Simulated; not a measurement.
Output of an unnamed-code run (abridged):

```
WARN dft: RAYON_NUM_THREADS=1 ignored (pool sized by the plan → 1); use --threads N
Pseudopotentials: kind: paw
Pseudopotential: Fe, paw, valence charge 16
Crystal: 1 atoms, lattice volume = 11.886 Å³
Basis set: ecut = 420.4159175005146 eV, 259 PW (Γ)
Bands: 14, of which v1, the nominal top of the filled ones, is band 8 counted from 1 (7 counted from 0)
Symmetry: 48 space group operations
Space group: Fm-3m (ITA 225), of the structure as read, at distance tolerance 2.3e-5 Å
Magnetic group: BNS 225.116 (UNI 1618), of the structure as read, at distance tolerance 2.3e-5 Å
k-points: 56 of 1331
PAW frozen core: Fe, regenerated for the run's functional, and the local potential with it
Initial density: superposition of atomic densities (chi_scale 0.1, normalization cell)
Starting moments: Σ|m| = 4 μB on 1 of 1 site
Initial wavefunctions: pseudopotential atomic-orbital guess
Eigensolver: davidson
Functional: x = slater, c = lda
SCF iter   1: F=—  HF=-4421.306217 eV  |F-HF|=—  |Δ(HF+E_count)|=         —  Δρ=3.74e-1 (↑3.74e-1 ↓2.16e-1)  dr2=2.38e0  dr2_m=9.33e0  M=1.220 μB ∫|m|=1.226 μB  β_m=0.30  ethr=3.10e-3  ⟨swp⟩=4.6  Hψ=7411  notcnv=0
Mixer restart at iter 1: flushing history
all-band conjugate gradients solve this SCF's bands
preconditioner: auto → none
SCF iter   2: F=—  HF=-4419.099711 eV  |F-HF|=—  |Δ(HF+E_count)|=    2.21e0  Δρ=5.50e-2 (↑2.93e-2 ↓5.50e-2)  dr2=2.92e-1  dr2_m=9.52e-2  M=2.597 μB ∫|m|=2.629 μB  β_m=0.30  ethr=3.10e-3  ⟨swp⟩=3.6  Hψ=4057  notcnv=0  defer=124
SCF iter   3: F=—  HF=-4419.357129 eV  |F-HF|=—  |Δ(HF+E_count)|=   2.57e-1  Δρ=2.64e-2 (↑2.64e-2 ↓2.59e-2)  dr2=2.88e-3  dr2_m=7.20e-2  M=2.566 μB ∫|m|=2.599 μB  β_m=0.35  ethr=1.83e-3  ⟨swp⟩=3.0  Hψ=3244  notcnv=0  defer=149
SCF iter   4: F=—  HF=-4419.537889 eV  |F-HF|=—  |Δ(HF+E_count)|=   1.81e-1  Δρ=1.51e-2 (↑1.12e-2 ↓1.51e-2)  dr2=4.59e-3  dr2_m=1.76e-2  M=2.566 μB ∫|m|=2.608 μB  β_m=0.42  ethr=1.80e-5  ⟨swp⟩=2.2  Hψ=3431  notcnv=0  defer=144
SCF iter   5: F=—  HF=-4419.640008 eV  |F-HF|=—  |Δ(HF+E_count)|=   1.02e-1  Δρ=5.52e-3 (↑3.35e-3 ↓5.52e-3)  dr2=4.39e-3  dr2_m=1.11e-3  M=2.566 μB ∫|m|=2.613 μB  β_m=0.71  ethr=1.80e-5  ⟨swp⟩=2.1  Hψ=2919  notcnv=0  defer=144
SCF iter   6: F=—  HF=-4419.661705 eV  |F-HF|=—  |Δ(HF+E_count)|=   2.17e-2  Δρ=1.44e-3 (↑6.53e-4 ↓1.44e-3)  dr2=1.02e-4  dr2_m=1.08e-4  M=2.564 μB ∫|m|=2.611 μB  β_m=0.78  ethr=1.80e-5  ⟨swp⟩=2.1  Hψ=2740  notcnv=0  defer=142
SCF iter   7: F=—  HF=-4419.661933 eV  |F-HF|=—  |Δ(HF+E_count)|=   2.28e-4  Δρ=7.58e-4 (↑7.58e-4 ↓7.24e-4)  dr2=5.62e-7  dr2_m=5.94e-5  M=2.564 μB ∫|m|=2.610 μB  β_m=0.89  ethr=6.37e-7  ⟨swp⟩=2.5  Hψ=2635  notcnv=0  defer=142
SCF iter   8: F=—  HF=-4419.661086 eV  |F-HF|=—  |Δ(HF+E_count)|=         —  Δρ=1.62e-3 (↑1.62e-3 ↓1.07e-3)  dr2=2.80e-5  dr2_m=1.95e-4  M=2.580 μB ∫|m|=2.625 μB  β_m=0.89  ethr=3.51e-9  ⟨swp⟩=2.1  Hψ=2306  notcnv=0  defer=142
Mixer restart at iter 8: flushing history
iteration 8: the input's own smearing fills from here on; a Gaussian of 0.0503410645550778 eV has filled iterations ahead of it
SCF iter   9: F=—  HF=-4419.661158 eV  |F-HF|=—  |Δ(HF+E_count)|=   7.16e-5  S|Δr|=    0.00e0  Δρ=8.96e-4 (↑5.94e-4 ↓8.96e-4)  dr2=1.66e-4  dr2_m=3.29e-6  M=2.580 μB ∫|m|=2.626 μB  β_m=0.84  ethr=3.51e-9  ⟨swp⟩=3.0  Hψ=3203  notcnv=0  defer=142
SCF iter  10: F=—  HF=-4419.661222 eV  |F-HF|=—  |Δ(HF+E_count)|=   6.48e-5  S|Δr|=    0.00e0  Δρ=1.26e-3 (↑1.26e-3 ↓1.09e-3)  dr2=4.12e-4  dr2_m=1.34e-6  M=2.578 μB ∫|m|=2.624 μB  β_m=0.58  ethr=3.51e-9  ⟨swp⟩=3.1  Hψ=3446  notcnv=0  defer=142  recentre
SCF iter  11: F=—  HF=-4419.661117 eV  |F-HF|=—  |Δ(HF+E_count)|=   1.05e-4  S|Δr|=    0.00e0  Δρ=4.89e-5 (↑4.89e-5 ↓4.28e-5)  dr2=4.17e-9  dr2_m=2.27e-7  M=2.580 μB ∫|m|=2.626 μB  β_m=0.79  ethr=3.51e-9  ⟨swp⟩=3.0  Hψ=3251  notcnv=0  defer=142
SCF iter  12: F=—  HF=-4419.661117 eV  |F-HF|=—  |Δ(HF+E_count)|=   6.60e-8  S|Δr|=    0.00e0  Δρ=3.12e-5 (↑3.12e-5 ↓2.23e-5)  dr2=7.48e-9  dr2_m=7.69e-8  M=2.580 μB ∫|m|=2.625 μB  β_m=0.86  ethr=2.61e-11  ⟨swp⟩=6.9  Hψ=6870  notcnv=0
SCF iter  13: F=-4419.661118 eV  HF=-4419.661118 eV  |F-HF|=5.82e-10  |Δ(HF+E_count)|=   1.39e-8  S|Δr|=    0.00e0  Δρ=4.88e-6 (↑4.88e-6 ↓3.95e-6)  dr2=1.07e-10  dr2_m=2.10e-9  M=2.580 μB ∫|m|=2.626 μB  ethr=2.61e-11  ⟨swp⟩=3.0  Hψ=3489  notcnv=0
SCF 1 converged in 13 iterations: F = -4419.661118 eV  dr2 = 1.07e-10
Stability not checked (fill_not_monotonic)
SCF converged after 13 iterations
Magnetization: 2.5796 μB (9.2898 up, 6.7102 down)
Absolute magnetization: 2.6255 μB (∫|ρ↑−ρ↓|, with the PAW one-centre terms)
Spin contamination: 0.0285 ħ² per cell (⟨S²⟩ above its minimum at these occupations)
Per-site moments (μB) at R_I (Å): [(2.5809589452508432, 1.056663073922469)]
Free energy (F): -4419.661118 eV
Harris-Foulkes:  -4419.661118 eV  (|F-HF|=5.82e-10)
Internal energy: -4419.662096 eV  (E = F + TS)
E sigma→0 (E₀):  -4419.661444 eV
Entropy (-TS):   0.000978 eV (0.978 meV/atom)
Fermi energy:    17.242720 eV
--- Per-component energies (eV) ---
  E_band       = -227.327417
  E_kinetic    = 349.466596
  E_local      = -2125.913341  (includes V_loc(G=0)·N_el)
  E_nonlocal   = 224.412294
  E_hartree    = 887.723727
  E_xc         = -116.485289
  E_vxc        = -150.749346  (∫ρ·V_xc dr)
  E_paw        = -1306.559989  (= ΣΔE_a)
  E_vpaw       = -299.992503  (= ΣTr[D̂ρ^β])
  E_aug_tail   = 0.000858  (compensation charges beyond the density's cutoff)
  E_ewald      = -2332.708485
  E_core_change = 0.401536  (= ΣΔE_core)
  E_smearing   = 0.000978  (= −TS)
  E_closure    = 0.000000  (closes the sum)
  Σ components = -4419.661118   (vs F -4419.661118, Δ=0.00e0)
--- Forces (eV/Å), atoms counted from 1 ---
  atom   1  Fe    -0.00000000    -0.00000000     0.00000000
  max |Σ_I F_I| component: 7.40e-32 eV/Å
--- Stress (GPa, compression-positive) ---
      -13.726167       0.000000       0.000000
        0.000000     -13.726167      -0.000000
        0.000000       0.000000     -13.726167
  P = ⅓ Tr σ = -13.7262 GPa (-137.262 kbar)
  The stress holds the Pulay correction. Without it, at fixed plane waves, as pw.x and ABINIT print it: P = -13.8980 GPa
--- Band table (eV; the first three rows and the last of 112) ---
  k-point 0 ↑: bands = ["-70.1162", "-36.3295", "-36.3295", "-36.3295", "8.7302", "14.9449", "14.9449", "14.9449", "16.0370", "16.0370", "38.4972", "42.8137", "42.8137", "42.8137"]
  k-point 1 ↑: bands = ["-70.1112", "-36.3585", "-36.3335", "-36.3335", "9.0424", "14.8517", "15.0222", "15.0222", "16.0057", "16.0057", "37.7734", "40.3723", "42.4004", "42.4004"]
  k-point 2 ↑: bands = ["-70.0979", "-36.4358", "-36.3442", "-36.3442", "9.9259", "14.6536", "15.1472", "15.1472", "16.0173", "16.0173", "34.3035", "39.3543", "41.7401", "41.7401"]
  k-point 55 ↓: bands = ["-67.1373", "-33.7845", "-33.7627", "-33.6505", "15.1042", "15.8153", "16.3317", "18.5067", "19.7315", "25.6877", "25.7839", "28.7164", "30.2298", "44.1391"]
```

The structure:

```
CELL_PARAMETERS angstrom
      0.00000     1.81133     1.81133
      1.81133     0.00000     1.81133
      1.81133     1.81133     0.00000
ATOMIC_POSITIONS crystal
  Fe 0.00000 0.00000 0.00000
```
Moments meant for the start (each program seeds them in its own way; μB, in the order of the atoms Fe): 4.0.

Problem. Write an input that gives this output.

Solution. Other spellings and defaults could give the same log, and not every line can be read from it. The input that was run (DFT, LDA (PW92), plane waves, default PAW files made with PBE):

Unnamed-code input:
```yaml
crystal:
  lattice:
    - [0.000000, 1.811330, 1.811330]
    - [1.811330, 0.000000, 1.811330]
    - [1.811330, 1.811330, 0.000000]
  atoms:
    - { symbol: Fe, position: [0.000000, 0.000000, 0.000000], spin: 4.0 }
basis:
  ecutwfc: 30.9 Ry
kpoints:
  mp_grid:
    grid: [11, 11, 11]
hamiltonian:
  xc: lda
  pseudopotentials:
    kind: paw
magnetization:
  spin_polarized: true
scf:
  occupations:
    method: cold
    width: 0.0037 Ry
output:
  forces: true
  eigenvalues: true
  stress: true
```

The starting cell comes from a database of published, mostly measured structures (it also holds non-ambient and calculated ones), without a prior relaxation at this level. This is fcc (γ) iron, not the bcc phase that is stable at ambient conditions. With one magnetic atom in the cell only a parallel order is possible, and the run ended in a high-spin ferromagnetic state. Fcc iron also has antiferromagnetic, spiral and low-spin states close in energy, which were not tried, so this need not be its ground state. With a pressure of about -14 GPa the cell is away from its equilibrium volume at this level. The unnamed code's pressure includes its estimate of the finite-basis (Pulay) stress.

The unnamed code is a program for electronic structure.
